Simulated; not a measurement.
The parent structure is TaN in the rock salt structure (space group Fm-3m, No. 225; a = 4.376 Å).

The values are results of PBEsol (PAW; 420 eV plane waves; spin-orbit coupling left out), not measurements.

One change was made to it. Results:

The density increases by 0.19 g/cm³ (15.46 g/cm³ → 15.65 g/cm³); the shortest interatomic distance falls by 0.009 Å to 2.179 Å.

Task: What was done to the base?
(A) P = 15 GPa
(B) P = 4.5 GPa
(C) P = 2.1 GPa
(D) P = 0.9 GPa
(E) P = −1 GPa

Result: B, P = 4.5 GPa. For comparison, the density in the other runs: P = 15 GPa gives 16.07 g/cm³; P = −1 GPa gives 15.41 g/cm³; P = 0.9 GPa gives 15.50 g/cm³; P = 2.1 GPa gives 15.55 g/cm³.

Each relaxation kept the symmetry of its starting cell; stability was not tested. Rock-salt TaN is metastable already at ambient conditions, where the stable phase is hexagonal.
